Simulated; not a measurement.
Start from W in the bcc (W type) structure (space group Im-3m, No. 229; a = 3.154 Å).

The other end (x = 1) is Mo in the bcc (W type) structure (space group Im-3m, No. 229): 15.33 Å³/atom, gap zero.

Level of theory: plane-wave PAW DFT at the PBEsol level (unnamed code 420 eV), no spin-orbit coupling.

Base values:

The volume per atom is 15.69 Å³ and the band gap is zero.

Now apply this change: a fraction x = 0.5 of the W sites is given to Mo, ordered in a cell of 4 atoms (starting symmetry P4/nmm) and fully relaxed.

Tabulated Pauling electronegativity and covalent radius: W 2.36, 1.62 Å; Mo 2.16, 1.54 Å.

Starting cell:

```
CELL_PARAMETERS angstrom
      0.00000    -3.14198     0.00000
      0.00000     0.00000    -3.14198
      6.28396     0.00000     0.00000
ATOMIC_POSITIONS crystal
  W  0.00000 0.00000 0.00000
  Mo 0.50000 0.50000 0.75000
  Mo 0.00000 0.00000 0.50000
  W  0.50000 0.50000 0.25000
```

Q: Predict the new volume per atom and band gap.

A: The volume per atom shrinks by 0.18 Å³ to 15.51 Å³; the band gap remains zero.

These are small ordered cells, not random alloys; other orderings at the same x differ. Whether these cells are dynamically stable was not tested. The final runs are not spin-polarised.
